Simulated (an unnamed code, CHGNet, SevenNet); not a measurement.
**WBr6 (R-3, No. 148; structure not from a measured cell): equilibrium lattice constant a by level of theory**

No measured value is used here.

| level (code) | value (Å) |
|---|---|
| CHGNet 0.3.0 (CHGNet) | 7.171 |
| SevenNet-l3i5 (SevenNet) | 6.980 |
| LDA (unnamed code) | 6.186 |
| PBEsol (unnamed code) | 6.412 |
| r²SCAN (unnamed code) | 6.560 |
| r²SCAN-D4 (unnamed code) | 6.451 |
| r²SCAN+rVV10 (unnamed code) | 6.382 |

Density-functional levels without +SOC have no spin–orbit coupling. CHGNet 0.3.0: the cell moved over 20 % in volume from its start. CHGNet 0.3.0, SevenNet-l3i5, LDA, PBEsol, r²SCAN, r²SCAN-D4, r²SCAN+rVV10: the relaxation could not lower the start's symmetry, so the cell can be a saddle point above a distorted one. The unnamed code's density-functional and Hartree–Fock values are scalar-relativistic unless marked +SOC, with PAW data made under PBE.

Machine-learned potentials (CHGNet 0.3.0, SevenNet-l3i5) are trained on DFT data, which may include these solids.

The unnamed code is a quantum-chemistry and plane-wave program.
